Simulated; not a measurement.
# CsPbCl3: response to strain

Start from CsPbCl3 in the cubic perovskite structure (space group Pm-3m, No. 221).

```
CELL_PARAMETERS angstrom
      5.61875     0.00000     0.00000
      0.00000     5.61875     0.00000
      0.00000     0.00000     5.61875
ATOMIC_POSITIONS crystal
  Cs 0.00000 0.00000 0.00000
  Pb 0.50000 0.50000 0.50000
  Cl 0.50000 0.00000 0.50000
  Cl 0.00000 0.50000 0.50000
  Cl 0.50000 0.50000 0.00000
```

Cartesian axes are those of the cell as printed.

Strains are applied to the cell and any free atomic positions relax; under biaxial strain the out-of-plane vector relaxes too.

All numbers come from DFT with PBEsol, PAW potentials and a 420 eV plane-wave cutoff, no spin-orbit coupling.

Notes on the quantities. energy relative to the base: free energy F.

```json
[
 {"biaxial strain, plane normal [001], relaxed out of plane (%)": "0", "energy relative to the base (meV/atom)": "0.0"},
 {"biaxial strain, plane normal [001], relaxed out of plane (%)": "0.6", "energy relative to the base (meV/atom)": "0.5"},
 {"biaxial strain, plane normal [001], relaxed out of plane (%)": "1.2", "energy relative to the base (meV/atom)": "?"},
 {"biaxial strain, plane normal [001], relaxed out of plane (%)": "1.8", "energy relative to the base (meV/atom)": "4.3"},
 {"biaxial strain, plane normal [001], relaxed out of plane (%)": "2.4", "energy relative to the base (meV/atom)": "7.5"},
 {"biaxial strain, plane normal [001], relaxed out of plane (%)": "3", "energy relative to the base (meV/atom)": "11.5"}
]
```

### Question
Fit ΔE = Aε² + Bε³ (ε in %) to the rows shown and predict the withheld row.

### Answer
Least squares on the printed values gives A = 1.40 and B = -0.041 meV/atom (largest residual 0.0 meV/atom); this predicts 1.9 meV/atom, and the run gives 2.0 meV/atom, in agreement.

Stability against distortions was not tested. Many cubic perovskites are stable only at high temperature; tilts and polar distortions were not tested. This is not the structure that CsPbCl3 has at room temperature and ambient pressure.
